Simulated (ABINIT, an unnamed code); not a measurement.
An ABINIT input for a self-consistent single point of TaCr2 (Fd-3m, 6 atoms in the cell) (DFT, LDA (PW92), plane waves, PAW (JTH v2.0 LDA PAW)):

```
# TaCr2, JTH v2.0 LDA PAW
pp_dirpath "./"
pseudos "Ta.LDA_PW-JTH.xml, Cr.LDA_PW-JTH.xml"
acell 3*1.0
rprim
        -0.0000000000    6.5175803662    6.5175803662
         6.5175803662   -0.0000000000    6.5175803662
         6.5175803662    6.5175803662   -0.0000000000
natom 6
ntypat 2
znucl 73 24
typat 1 1 2 2 2 2
xred
         0.7500000000    0.7500000000    0.7500000000
         0.5000000000    0.5000000000    0.5000000000
         0.1250000000    0.1250000000    0.6250000000
         0.1250000000    0.6250000000    0.1250000000
         0.1250000000    0.1250000000    0.1250000000
         0.6250000000    0.1250000000    0.1250000000
ecut 30
pawecutdg 60
pawxcdev 0
occopt 7
tsmear 0.1 eV
nband 52
kptopt 1
ngkpt 8 8 8
nshiftk 1
shiftk 0 0 0
nstep 50
tolvrs 1.0e-10
prtwf 0
prtden 0
prtvol 1
enunit 2
```

Problem. Give the unnamed-code input for the same structure, mesh, smearing and functional.

Solution. This is the input that was run; spellings and numerical settings could be chosen otherwise.

Unnamed-code input:
```yaml
crystal:
  lattice:
    - [0.000000, 3.448955, 3.448955]
    - [3.448955, 0.000000, 3.448955]
    - [3.448955, 3.448955, 0.000000]
  atoms:
    - { symbol: Ta, position: [0.750000, 0.750000, 0.750000] }
    - { symbol: Ta, position: [0.500000, 0.500000, 0.500000] }
    - { symbol: Cr, position: [0.125000, 0.125000, 0.625000] }
    - { symbol: Cr, position: [0.125000, 0.625000, 0.125000] }
    - { symbol: Cr, position: [0.125000, 0.125000, 0.125000] }
    - { symbol: Cr, position: [0.625000, 0.125000, 0.125000] }
kpoints:
  mp_grid:
    grid: [8, 8, 8]
hamiltonian:
  xc: lda
  pseudopotentials:
    paw: { folder: ./paw }
    kind: paw
scf:
  occupations:
    method: gaussian
    width: 0.1
output:
  forces: true
  eigenvalues: true
  stress: true
```

Basis settings and potentials, where a program has them, do not carry over. This input uses DFT, LDA (PW92), plane waves, PAW files made with PBE. LDA parametrisations can differ slightly between programs. Both were run: pressure -9.75 GPa in ABINIT and -10.93 in the unnamed code. The unnamed code's pressure is the one without its finite-basis correction.

On the unnamed code: the starting cell comes from a database of computed structures (which also holds hypothetical and non-ambient phases and stackings), without a prior relaxation at this level. Spin polarisation is off. With a pressure of about -11 GPa the cell is away from its equilibrium volume at this level.

On ABINIT: the starting cell comes from a database of computed structures (which also holds hypothetical and non-ambient phases and stackings), without a prior relaxation at this level. Spin polarisation is off. With a pressure of about -10 GPa the cell is away from its equilibrium volume at this level.
